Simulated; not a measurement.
**ZnTe under load (space group Imm2): band-edge transport data**

Consider the following.

```
ZnTe
1.0
   -0.02192     3.03623     3.08025
    3.03623    -0.02192     3.08025
    3.01431     3.01431     0.00000
Zn Te
1 1
Direct
  0.50117   0.50117   0.49883
  0.24883   0.24883   0.25117
```

Level of theory: r2SCAN with spin-orbit coupling, rigid bands (plane waves, PAW). Condition of this run: uniaxial stress along [110] of 1 GPa (compression positive) (the target of the relaxation). Geometry: cell and atoms relaxed with r2SCAN, then loaded as said.

```
Property                                                                                                                                                           Value
---------------------------------------------------------------------------------------------------------------------------------------  -------------------------------
band gap                                                                                                                                                         1.50 eV
electron conductivity mass (300 K, dilute)                                                                                                                      0.119 mₑ
hole conductivity mass (300 K, dilute)                                                                                                   0.37 (x), 0.37 (y), 0.51 (z) mₑ
effective density of states N_c (300 K)                                                                                                                      9.5e17 cm⁻³
effective density of states N_v (300 K)                                                                                                                      6.5e18 cm⁻³
density-of-states mass, electrons                                                                                                                               0.113 mₑ
density-of-states mass, holes                                                                                                                                    0.41 mₑ
Seebeck coefficient, n-type 1e19 cm⁻³, 300 K                                                                                                                    -74 μV/K
Seebeck coefficient, p-type 1e19 cm⁻³, 300 K                                                                                                                    233 μV/K
best p-type power factor at 300 K for τ = 10 fs (best axis; densities from 1e16 to 1e21 cm⁻³ tried, whether or not they can be reached)      5.3 μW/(cm·K²) at 1e20 cm⁻³
```

Rigid bands; masses and Seebeck coefficients take one relaxation time τ for all states and one kind of carrier; polarons and phonon drag are left out.
